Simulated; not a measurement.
Substrate model: Si(100) surface of dimers buckled in the p(2x2) pattern, one row of 4 dimers, 5 layers, bottom layer H-capped and fixed; cell 7.7 x 15.3 Å; about 6 Å thick over the host's atoms, 24 atoms held; the lower dihydride is canted and the layers over it are shifted sideways by a few tenths of an Å, alike in all states. The numbers are results of PBE-D3(BJ) (plane waves to 420 eV, PAW), not measurements. Sampling: 2x1x1 k points. The slab states were run without spin polarisation. A thicker slab, a larger cell or a denser mesh can move such energies by a tenth of an eV or more. Energies are static: no zero-point or thermal part.

Step: CO2 binds by two atoms to two surface sites (intradimer). Start, atoms near the reaction:

```csv
atom,x (Å),y (Å),z (Å)
Si(5),1.066,6.526,6.426
Si(7),4.685,6.292,6.397
Si(28),1.552,8.320,7.924
Si(30),3.804,8.324,7.188
Si(32),1.062,10.116,6.420
Si(34),4.685,10.354,6.425
C(a0),4.065,7.281,10.476
O(a1),4.836,7.854,9.798
O(a2),3.307,6.715,11.158
```

An image on its path:

```
atom    x (Å)   y (Å)   z (Å)
------  -----  ------  ------
Si(5)   1.063   6.478   6.453
Si(7)   4.706   6.291   6.405
Si(28)  1.758   8.315   7.822
Si(30)  4.064   8.313   7.394
Si(32)  1.060  10.156   6.445
Si(34)  4.698  10.337   6.409
C(a0)   3.170   8.231   9.809
O(a1)   4.327   8.262   9.194
O(a2)   2.876   8.168  10.957
```

**Question.** Which atoms feel the largest forces, and does the image come before the top or after it?

**Answer.** 
```csv
atom,Fx,Fy,Fz (eV/Å)
C(a0),-0.47,0.01,-0.38
Si(30),0.27,-0.01,0.25
O(a1),-0.18,0.02,-0.22
```
The image lies after the top, -0.22 eV over the start.
